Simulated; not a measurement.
**Response to strain in BaZrO3**

Start from BaZrO3 in the cubic perovskite structure (space group Pm-3m, No. 221; a = 4.1806 Å). Axes: x, y, z lie along the cube axes.

Strains are applied to the cell and any free atomic positions relax; under biaxial strain the out-of-plane vector relaxes too.

Computed with plane-wave PAW DFT at the PBEsol level (unnamed code 420 eV), spin-orbit coupling left out.

Notes on the quantities. energy relative to the base: free energy F.

```json
[
 {"biaxial strain, plane normal [001], relaxed out of plane (%)": "-3", "energy relative to the base (meV/atom)": "33.0"},
 {"biaxial strain, plane normal [001], relaxed out of plane (%)": "-2.4", "energy relative to the base (meV/atom)": "20.7"},
 {"biaxial strain, plane normal [001], relaxed out of plane (%)": "-1.8", "energy relative to the base (meV/atom)": "?"},
 {"biaxial strain, plane normal [001], relaxed out of plane (%)": "-1.2", "energy relative to the base (meV/atom)": "4.9"},
 {"biaxial strain, plane normal [001], relaxed out of plane (%)": "0", "energy relative to the base (meV/atom)": "0.0"}
]
```

Task: Fit ΔE = Aε² + Bε³ (ε in %) to the rows shown and predict the withheld row.

Result: Least squares on the printed values gives A = 3.27 and B = -0.13 meV/atom (largest residual 0.0 meV/atom); this predicts 11.4 meV/atom, and the run gives 11.4 meV/atom, in agreement.

No phonon test of stability was made.
